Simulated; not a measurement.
Take GaN in the wurtzite structure (space group P6_3mc, No. 186; a = 3.218 Å, c = 5.243 Å) as the base. Axes: x lies along a and z along c of the hexagonal cell.

The values are results of PBE, PAW, 420 eV (spin-orbit coupling left out), not measurements.

Base values:

| Item | Value |
|---|---|
| Valence-band top at Γ | 0.00, 0.00, -0.04 eV |
| Band gap | 1.71 eV |
| Shortest interatomic distance | 196.7 pm |

One thing is altered: a free-standing slab of 1 layer (4 atoms, 4 a layer) is cut normal to the y axis, with 15 Å of vacuum and the in-plane cell held at bulk.

What does the calculation give for the valence-band top at Γ after the change?

The valence-band top at Γ (three highest levels, from the VBM) goes from 0.00, 0.00, -0.04 eV to 0.00, -0.38, -0.84 eV.

What happens to the band gap?

The band gap increases by 0.655 eV to 2.37 eV.

How does this affect the gap character?

The gap character is direct at Γ.

What does the calculation give for the shortest interatomic distance after the change?

The shortest interatomic distance shrinks by 14.3 pm, from 196.7 pm to 182.4 pm.

Stability against distortions was not tested. Labels are those of the standard path for the cell's own space group.
